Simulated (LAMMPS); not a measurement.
MD of Mo (bcc) at zero pressure, 1024 atoms, as a liquid; each row is its own run.

Method: classical MD, pair style meam, file MoCoNiVFeAlCr_2nn.meam (LAMMPS).

```
T (K)  D(Mo) (cm²/s)
-----  -------------
2900         1.64e-5
3190         2.34e-5
4050         6.77e-5
```

Task: Fit an Arrhenius law, ln y = a + b / x, to these rows (x is the first column, y the second) and predict the run at x = 3620.

Result: Least squares gives a = -5.9882 and b = -14710. The slope times kB gives an activation energy of 1.27 eV. At x = 3620 the fit predicts 4.31e-5 cm²/s. The run itself gave (4.6 ± 0.2) × 10^-5 cm²/s, so the fit is 5.7 % low.

Caution (1 of the 4 runs): enthalpy drifts during the constant-pressure average: a transition or slow ageing; fluctuation values are void.
